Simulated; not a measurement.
Bond-angle distributions (per cent of the angles at each element, bins of 10°) of a relaxed model of amorphous silicon (Si64) at 2.28 g/cm³. Method: PBE, scalar-relativistic without spin-orbit coupling (plane waves to 420 eV, PAW).

It comes from a melt-quench run on a machine-learned potential (CHGNet), relaxed afterwards by DFT. The hot cell started wider than the set density and was brought back towards it in steps. It is the lowest in DFT energy of 2 quenches. It is a model cell: composition and starting density were chosen by hand, and all elements were melted together. No dispersion term was used. Its density started from a set value of 2.28 and ended at 2.28 g/cm³. The quench (nominally 120 K/ps over its main leg) was far faster than any real one, so the model tends to hold more defects than a real film. One small periodic cell is one sample of the glass; other quenches scatter about these values. The volume was held where the preparation left it and the shape relaxed, at a PBE pressure of -0.7 GPa (tension). Stress components on the final sampling reach 0.9 GPa. On a 2×2×2 Γ-centred mesh force components of up to 0.23 eV/Å stay, since the relaxation ran on one k-point at (1/4, 1/4, 1/4).

Bonds are counted up to Si-Si 2.72 Å.

```
angle (°)  at Si
---------  -----
50-60          1
60-70          2
70-80          3
80-90          8
90-100        18
100-110       27
110-120       21
120-130       12
130-140        5
140-150        2
150-160        1
160-170        0
170-180        0
```

They go with these counts of neighbours within the cut-offs, cation contacts included: Si mean 4.1, most often 4.
